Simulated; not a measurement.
Starting geometry of a relaxation of a model of amorphous Si18Na12O42, as a machine-learned potential (CHGNet) left it. It is a model cell: composition and starting density were chosen by hand, and all elements were melted together.

```xyz
72
Lattice="10.1295 0.0000 0.0000 0.0000 10.1295 0.0000 0.0000 0.0000 10.1295" Properties=species:S:1:pos:R:3 pbc="T T T"
Si     9.8030     0.6263     7.6954
Si     7.6921     8.7704     9.1298
Si     6.3500     8.5626     1.9400
Si     5.0310     5.7592     1.2411
Si     2.7126     2.1697     4.2129
Si     2.5980     0.0786     8.5446
Si     8.9108     3.4851     8.3437
Si     7.8915     3.3963     5.3281
Si     6.3306     3.9275     9.6290
Si     2.5103     4.2694     1.9432
Si     3.5840     2.4692     9.9480
Si     5.0928     8.6896     7.2505
Si     9.5935     6.5191     8.0441
Si     4.6766     0.8931     2.2651
Si     9.5894     5.6454     5.2053
Si     9.9613     1.2027     4.6795
Si     1.2939     6.8377     3.1589
Si     4.5334     5.7459     8.3742
Na     1.5660     8.1166     6.2867
Na     7.2115     7.3641     5.0671
Na     5.3675     3.6338     3.5957
Na     9.2300     8.5480     2.4905
Na     1.6612     0.0074     1.7840
Na     4.9094     2.9096     6.8751
Na     2.8661     5.3136     5.6154
Na     8.2225     1.7033     2.1989
Na     1.9383     7.3469     0.0159
Na     4.0351     8.5364     4.0643
Na     1.7259     3.3910     7.1857
Na     6.6459     0.4705     4.7176
O      2.4659     9.4910     9.9175
O      6.2912     9.0156     8.3433
O      0.9165     7.1141     8.1781
O      2.8895     1.7558     8.6531
O      8.1802     3.4855     6.9289
O      9.9144     6.6644     3.9316
O      4.0039     4.9679     2.2700
O      9.3295     0.5550     6.1141
O      2.6606     3.7196     0.3806
O      9.0254     2.5456     4.4764
O      9.5926     4.9291     8.6142
O      7.1823     8.7937     3.2677
O      9.8309     0.3873     3.3208
O      4.2488     6.1785     9.9920
O      5.5785     8.8403     5.7434
O      6.0750     5.0566     8.4718
O      2.4074     7.0483     4.3097
O      9.0266     6.6194     6.4638
O      0.6439     4.7270     5.6909
O      1.4255     5.4217     2.2090
O      6.2171     4.6457     0.9658
O      3.7241     1.4406     1.0549
O      7.3268     8.8740     0.6155
O      3.5352     4.7012     7.7389
O      5.7454     7.0145     1.9443
O      6.4669     2.7228     5.2234
O      8.1186     4.9376     4.7356
O      6.0176     1.6935     2.5047
O      3.5909     0.8672     3.5699
O      4.9352     9.4242     1.9411
O      1.1885     0.0233     7.6489
O      7.7822     3.1964     9.5223
O      4.6056     7.1351     7.5364
O      3.7708     9.6498     7.5201
O      5.1179     2.8345     9.4647
O      1.1776     8.0028     2.0802
O      1.4062     1.5782     5.0267
O      8.7505     9.9632     8.6713
O      9.9352     2.1833     8.2951
O      3.5556     3.1516     5.1170
O      2.1769     2.9688     2.8561
O      8.3883     7.3210     8.8851
```

Level of theory: PBE, scalar-relativistic without spin-orbit coupling (plane waves to 420 eV, PAW). Sampling: the zone centre alone; Fermi-Dirac width 0.02 eV; no spin polarisation. The cell may change its volume and shape.

Cut-offs for bonds: Si-Si 2.60 Å, Si-Na 3.05 Å, Si-O 1.92 Å, Na-Na 3.65 Å, Na-O 2.78 Å, O-O 1.58 Å. Two cations that share two anions don't count as bonded, nor two that share one unless they lie closer than Si-Si 2.38 Å, Si-Na 2.96 Å, Na-Na 3.55 Å.

Problem. What does the relaxation do?

Solution. The energy falls by 10 meV/atom in 23 steps, and the largest force component goes from 0.30 to 0.011 eV/Å. The run converged. The volume changes by +3.9 %, to 1080.2 Å³ (the energy change holds a step of up to some meV/atom where a fresh plane-wave basis is taken at the new cell). Stress components of up to 0.0 GPa stay. Mean coordination at one set of cut-offs (metal atoms count anions alone where O, N, F or Cl are present): Si 4.00 to 4.00, Na 4.08 to 3.83, O 2.88 to 2.81.

Problem. Which 6 atoms move most, and how (Å, apart from the cell's own change and a common shift)?

Solution. 
```json
[
 {"atom": "Na29", "dx": "-0.14", "dy": "1.08", "dz": "0.95"},
 {"atom": "Na26", "dx": "-0.15", "dy": "-0.49", "dz": "-0.51"},
 {"atom": "O31", "dx": "-0.58", "dy": "0.19", "dz": "0.07"},
 {"atom": "Na19", "dx": "0.09", "dy": "-0.38", "dz": "0.30"},
 {"atom": "O33", "dx": "-0.17", "dy": "-0.33", "dz": "0.31"},
 {"atom": "O63", "dx": "0.46", "dy": "0.07", "dz": "-0.07"}
]
```
